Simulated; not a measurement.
Defect migration in zinc-blende CuBr: interstitial Cu, charge state +1. Level of theory: PBE, PAW (plane waves to 420 eV).

64-site cell at the relaxed PBE lattice, one k-point at (0.250, 0.250, 0.250), smearing 0.05 eV, spin-restricted, no finite-size correction. Static, classical nuclei. PBE gaps are too small, and in this host the defect's levels may merge with the bands. The charge state is imposed; whether it is stable for some Fermi level was not computed. Sites that were not tried may lie lower. The start lies 0.25 eV above the lowest site run (PBE).

Barriers: single points on a 2×2×2 k-point mesh shifted by half a step at the bands' geometries.

Relaxed starting cell (atoms counted from 1):

```yaml
crystal:
  lattice:
    - [11.44539, 0.00000, 0.00000]
    - [0.00000, 11.44539, 0.00000]
    - [0.00000, 0.00000, 11.44539]
  atoms:
    - { symbol: Cu, position: [0.00136, 0.99610, 0.00461] }
    - { symbol: Cu, position: [0.00207, 0.00102, 0.49378] }
    - { symbol: Cu, position: [0.99462, 0.49729, 0.00588] }
    - { symbol: Cu, position: [0.99336, 0.50086, 0.49300] }
    - { symbol: Cu, position: [0.51242, 0.00809, 0.00023] }
    - { symbol: Cu, position: [0.51185, 0.98783, 0.49773] }
    - { symbol: Cu, position: [0.48385, 0.52394, 0.98175] }
    - { symbol: Cu, position: [0.47967, 0.46653, 0.52389] }
    - { symbol: Br, position: [0.13175, 0.12848, 0.37984] }
    - { symbol: Br, position: [0.12447, 0.12208, 0.87434] }
    - { symbol: Br, position: [0.12452, 0.62325, 0.37319] }
    - { symbol: Br, position: [0.11649, 0.62646, 0.87774] }
    - { symbol: Br, position: [0.62638, 0.12294, 0.37411] }
    - { symbol: Br, position: [0.62002, 0.13313, 0.86681] }
    - { symbol: Br, position: [0.62014, 0.61533, 0.38450] }
    - { symbol: Br, position: [0.63777, 0.62533, 0.87609] }
    - { symbol: Cu, position: [0.00189, 0.24263, 0.25254] }
    - { symbol: Cu, position: [0.99335, 0.24193, 0.75157] }
    - { symbol: Cu, position: [0.00132, 0.75335, 0.24736] }
    - { symbol: Cu, position: [0.99468, 0.75441, 0.74833] }
    - { symbol: Cu, position: [0.51187, 0.24646, 0.23906] }
    - { symbol: Cu, position: [0.48176, 0.27110, 0.71994] }
    - { symbol: Cu, position: [0.51322, 0.74863, 0.25973] }
    - { symbol: Cu, position: [0.48377, 0.73080, 0.77393] }
    - { symbol: Br, position: [0.12471, 0.37494, 0.12747] }
    - { symbol: Br, position: [0.11385, 0.37121, 0.62223] }
    - { symbol: Br, position: [0.13046, 0.87046, 0.12168] }
    - { symbol: Br, position: [0.12486, 0.87604, 0.62620] }
    - { symbol: Br, position: [0.62041, 0.38195, 0.11602] }
    - { symbol: Br, position: [0.64046, 0.37310, 0.62434] }
    - { symbol: Br, position: [0.62670, 0.87515, 0.12622] }
    - { symbol: Br, position: [0.62037, 0.86480, 0.63307] }
    - { symbol: Cu, position: [0.24354, 0.99882, 0.25016] }
    - { symbol: Cu, position: [0.24914, 0.99810, 0.75018] }
    - { symbol: Cu, position: [0.24922, 0.49915, 0.24949] }
    - { symbol: Cu, position: [0.32432, 0.58285, 0.83359] }
    - { symbol: Cu, position: [0.75398, 0.99834, 0.24933] }
    - { symbol: Cu, position: [0.74019, 0.99851, 0.75049] }
    - { symbol: Cu, position: [0.74006, 0.49963, 0.24945] }
    - { symbol: Cu, position: [0.76470, 0.49905, 0.75026] }
    - { symbol: Br, position: [0.37767, 0.12111, 0.12738] }
    - { symbol: Br, position: [0.37820, 0.11489, 0.62120] }
    - { symbol: Br, position: [0.37861, 0.62892, 0.13438] }
    - { symbol: Br, position: [0.36990, 0.62788, 0.62029] }
    - { symbol: Br, position: [0.87529, 0.12546, 0.12400] }
    - { symbol: Br, position: [0.87409, 0.11820, 0.62521] }
    - { symbol: Br, position: [0.87425, 0.62440, 0.12994] }
    - { symbol: Br, position: [0.87752, 0.62764, 0.62262] }
    - { symbol: Cu, position: [0.23495, 0.23163, 0.01726] }
    - { symbol: Cu, position: [0.26526, 0.26365, 0.51444] }
    - { symbol: Cu, position: [0.26496, 0.73509, 0.98617] }
    - { symbol: Cu, position: [0.23518, 0.76585, 0.48288] }
    - { symbol: Cu, position: [0.74254, 0.24607, 0.00061] }
    - { symbol: Cu, position: [0.76044, 0.24068, 0.49178] }
    - { symbol: Cu, position: [0.75798, 0.75436, 0.00543] }
    - { symbol: Cu, position: [0.74254, 0.74938, 0.49643] }
    - { symbol: Br, position: [0.37817, 0.36971, 0.36560] }
    - { symbol: Br, position: [0.37034, 0.36870, 0.88048] }
    - { symbol: Br, position: [0.37782, 0.87599, 0.37260] }
    - { symbol: Br, position: [0.37867, 0.88306, 0.87965] }
    - { symbol: Br, position: [0.87410, 0.37412, 0.36947] }
    - { symbol: Br, position: [0.87773, 0.37153, 0.87857] }
    - { symbol: Br, position: [0.87530, 0.87304, 0.37647] }
    - { symbol: Br, position: [0.87422, 0.87893, 0.87546] }
    - { symbol: Cu, position: [0.31754, 0.41630, 0.67062] }
```
Cell charge +1.

End state 1 differs by these moves (Å; atoms that move under 0.15 Å are left out):

```json
[
 {"atom": "4", "element": "Cu", "Δx": "0.28", "Δy": "0.26", "Δz": "0.26"},
 {"atom": "7", "element": "Cu", "Δx": "0.27", "Δy": "-0.28", "Δz": "0.28"},
 {"atom": "18", "element": "Cu", "Δx": "-0.11", "Δy": "-0.12", "Δz": "0.18"},
 {"atom": "20", "element": "Cu", "Δx": "0.24", "Δy": "-0.22", "Δz": "-0.14"},
 {"atom": "22", "element": "Cu", "Δx": "0.07", "Δy": "-0.09", "Δz": "0.18"},
 {"atom": "24", "element": "Cu", "Δx": "0.33", "Δy": "0.33", "Δz": "-0.15"},
 {"atom": "29", "element": "Br", "Δx": "0.14", "Δy": "-0.08", "Δz": "0.14"},
 {"atom": "32", "element": "Br", "Δx": "0.09", "Δy": "0.12", "Δz": "-0.08"},
 {"atom": "33", "element": "Cu", "Δx": "0.09", "Δy": "-0.01", "Δz": "0.12"},
 {"atom": "35", "element": "Cu", "Δx": "0.03", "Δy": "0.01", "Δz": "-0.15"},
 {"atom": "36", "element": "Cu", "Δx": "-1.82", "Δy": "-0.04", "Δz": "-1.78"},
 {"atom": "39", "element": "Cu", "Δx": "0.13", "Δy": "0.00", "Δz": "0.13"},
 {"atom": "40", "element": "Cu", "Δx": "-0.15", "Δy": "0.01", "Δz": "0.03"},
 {"atom": "44", "element": "Br", "Δx": "0.13", "Δy": "0.00", "Δz": "0.14"},
 {"atom": "49", "element": "Cu", "Δx": "0.18", "Δy": "0.13", "Δz": "-0.11"},
 {"atom": "50", "element": "Cu", "Δx": "0.15", "Δy": "0.04", "Δz": "0.03"},
 {"atom": "51", "element": "Cu", "Δx": "-0.15", "Δy": "0.22", "Δz": "0.22"},
 {"atom": "52", "element": "Cu", "Δx": "-0.13", "Δy": "-0.42", "Δz": "0.42"},
 {"atom": "59", "element": "Br", "Δx": "-0.10", "Δy": "-0.13", "Δz": "0.11"},
 {"atom": "61", "element": "Br", "Δx": "0.14", "Δy": "0.10", "Δz": "0.14"},
 {"atom": "65", "element": "Cu", "Δx": "0.14", "Δy": "-0.03", "Δz": "0.12"}
]
```

**Question.** What forward and backward barriers to end state 1 does PBE, PAW give?

**Answer.** forward 0.15 eV, backward 0.15 eV; at the saddle point atom 36 has neighbours 2 Br at 2.28; Cu at 2.60 Å. The program found a first-order saddle point.

End state 2 differs by these moves (Å; atoms that move under 0.15 Å are left out):

| atom | element | Δx | Δy | Δz |
|---|---|---|---|---|
| 5 | Cu | -0.15 | -0.17 | 0.06 |
| 6 | Cu | 0.15 | 0.32 | 0.20 |
| 7 | Cu | 0.20 | -0.22 | 0.27 |
| 8 | Cu | -0.12 | 0.12 | -0.04 |
| 12 | Br | 0.15 | -0.06 | -0.08 |
| 14 | Br | 0.10 | -0.13 | 0.20 |
| 22 | Cu | 1.13 | -1.23 | -0.49 |
| 24 | Cu | 0.20 | 0.21 | -0.25 |
| 30 | Br | -0.13 | 0.06 | 0.08 |
| 32 | Br | 0.12 | 0.01 | -0.12 |
| 34 | Cu | -0.18 | -0.19 | 0.19 |
| 36 | Cu | -0.68 | -1.12 | -1.13 |
| 38 | Cu | -0.04 | 0.16 | -0.17 |
| 39 | Cu | 0.12 | 0.01 | 0.09 |
| 40 | Cu | -0.04 | 0.13 | 0.11 |
| 49 | Cu | 0.11 | 0.19 | -0.12 |
| 51 | Cu | -0.24 | 0.13 | 0.14 |
| 52 | Cu | 0.15 | -0.06 | 0.05 |
| 53 | Cu | 0.15 | 0.04 | 0.05 |
| 54 | Cu | -0.34 | -0.22 | 0.31 |
| 56 | Cu | 0.12 | -0.13 | -0.11 |
| 59 | Br | 0.08 | 0.09 | 0.10 |
| 61 | Br | -0.09 | -0.09 | 0.13 |
| 65 | Cu | 1.11 | -1.01 | 0.11 |

**Question.** Predict the forward and backward barriers to end state 2 from PBE, PAW.

**Answer.** forward 0.20 eV, backward 0.20 eV; at the saddle point atom 22 has neighbours Br at 2.42, 2 Br at 2.46, Br at 2.83; Cu at 2.49 Å. The program found a first-order saddle point.
